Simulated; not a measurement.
## PbF2: biaxial strain +1.25 %, plane normal [111], relaxed out of plane

Consider PbF2 in the fluorite structure (space group Fm-3m, No. 225; a = 6.0007 Å). Axes: x, y, z lie along the cube axes.

It is then changed as follows: tensile biaxial strain of 1.25 % in the plane normal to [111], as in epitaxy on a mismatched substrate; the out-of-plane cell vector and the atoms relax.

Computed with an electronic-structure code, PBE, PAW, cutoff 420 eV, no spin-orbit coupling. Γ-centred 10×10×10 mesh, Fermi–Dirac width 0.05 eV.

| quantity | base | changed | shift |
|---|---|---|---|
| volume per atom | 18.01 Å³ | 18.21 Å³ | +0.20 Å³ |
| space group | Fm-3m (No. 225) | R-3m (No. 166) | – |
| shortest interatomic distance | 2.598 Å | 2.579 Å | -0.019 Å |
| energy relative to the base (free energy F) | 0 meV/atom | +1.5 meV/atom | +1.5 meV/atom |
| band gap | 4.42 eV | 4.42 eV | 0.00 eV |
| gap character | – | indirect, T → F | – |
| smallest direct gap | 4.56 eV | 4.56 eV | 0.00 eV |
| electron mass | 2.5 mₑ along k, 0.51 mₑ across (at X) | 2.4 mₑ along k, 0.51 mₑ across (at X) | – |
| out-of-plane strain | – | -1.37 % | – |
| ratio −ε⊥/ε∥ | – | 1.10 | – |
| mean in-plane stress (compression positive) | – | -1.0 GPa | – |

With Pb present, leaving out spin-orbit coupling can change the band edges. Masses are band curvatures over ±0.01 Å⁻¹ around the edge. Along k means along the line from Γ to the band edge. Stability against distortions was not tested. Labels are those of the standard path for the cell's own space group.
